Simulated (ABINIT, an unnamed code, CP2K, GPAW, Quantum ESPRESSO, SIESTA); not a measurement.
One structure in several programs: Ti3O4 (Cmmm, 7 atoms in the cell)

Self-consistent single point.

```yaml
crystal:
  lattice:
    - [2.98273, -4.15871, 0.00000]
    - [2.98273, 4.15871, 0.00000]
    - [0.00000, 0.00000, 3.07867]
  atoms:
    - { symbol: Ti, position: [0.00000, 0.00000, 0.50000] }
    - { symbol: Ti, position: [0.50000, 0.00000, 0.00000] }
    - { symbol: Ti, position: [0.00000, 0.50000, 0.00000] }
    - { symbol: O, position: [0.76500, 0.76500, 0.00000] }
    - { symbol: O, position: [0.23500, 0.23500, 0.00000] }
    - { symbol: O, position: [0.25713, 0.74287, 0.50000] }
    - { symbol: O, position: [0.74287, 0.25713, 0.50000] }
```

Shared settings, as the unnamed code writes them: kpoints.mp_grid.grid = 5 5 8; scf.occupations.method = fermi_dirac; scf.occupations.width = 0.1 eV. Potentials and cutoffs stand in the table.

| code | model | pressure (GPa) | largest force (eV/Å) | cutoff |
|---|---|---|---|---|
| ABINIT | LDA (PW92), PAW (JTH v2.0 LDA PAW) | -23.47 | 0.813 | 30 Ha |
| GPAW | LDA (Perdew-Wang 92), GPAW PAW datasets LDA (gpaw-data 1.0.1) | – | 0.766 | 900 eV |
| Quantum ESPRESSO | LDA (PZ), GBRV 1.5 ultrasoft (LDA) pseudopotentials | -22.98 | 0.794 | 50 Ry |
| SIESTA | LDA PW92, numerical atomic orbitals DZP, PseudoDojo LDA standard norm-conserving potentials (rewritten from UPF to PSML) | -22.04 | 0.730 | grid 350 Ry |
| unnamed code | LDA (PW92), PAW files made with PBE | -23.84 | 0.817 | 420 eV |
| CP2K | LDA (Pade form), GPW, DZVP-MOLOPT-SR-GTH basis, GTH-PADE potentials (GTH_POTENTIALS) | -23.70 | 0.825 | grid 600 Ry |

Size of the force on each atom (eV/Å): Sizes of forces hide their directions.

| code | Ti1 | Ti2 | Ti3 | O4 | O5 | O6 | O7 |
|---|---|---|---|---|---|---|---|
| ABINIT | 0.000 | 0.000 | 0.000 | 0.813 | 0.813 | 0.643 | 0.643 |
| GPAW | 0.000 | 0.000 | 0.000 | 0.766 | 0.766 | 0.610 | 0.610 |
| Quantum ESPRESSO | 0.000 | 0.000 | 0.000 | 0.794 | 0.794 | 0.628 | 0.628 |
| SIESTA | 0.000 | 0.000 | 0.000 | 0.730 | 0.730 | 0.591 | 0.591 |
| unnamed code | 0.000 | 0.000 | 0.000 | 0.817 | 0.817 | 0.643 | 0.643 |
| CP2K | 0.000 | 0.000 | 0.000 | 0.825 | 0.825 | 0.654 | 0.654 |

A dash marks a value that a program does not give, or that is left out as unsure.

Spin polarisation is off in all runs, so a magnetic state, if there is one, cannot be reached.

The spread over the programs that give each value: pressure within 1.80 GPa; largest force within 0.095 eV/Å.

SIESTA and CP2K use small atom-centred bases, whose incompleteness enters pressures, forces and empty levels differently from a plane-wave cutoff. The unnamed code's pressure is given at a fixed set of plane waves, as the other plane-wave codes print theirs; with its correction for the finite basis it is -23.25 GPa (the shift of 0.59 GPa shows how far the cutoff is from converged). The pressure of GPAW is left out: its cutoff lies under the one at which its stress was checked. The same LDA comes in different parametrisations, which differ slightly. In the pressure, SIESTA (by 1.43) lies more than 1 GPa from the median of the plane-wave programs.

The starting cell comes from a database of computed structures (which also holds hypothetical and non-ambient phases and stackings), without a prior relaxation at this level. Its lattice was rescaled by a random factor within 2.5 % of one.

Left out of this page: FLEUR (not drawn, or without a comparable value).

Keys are those of the unnamed code.
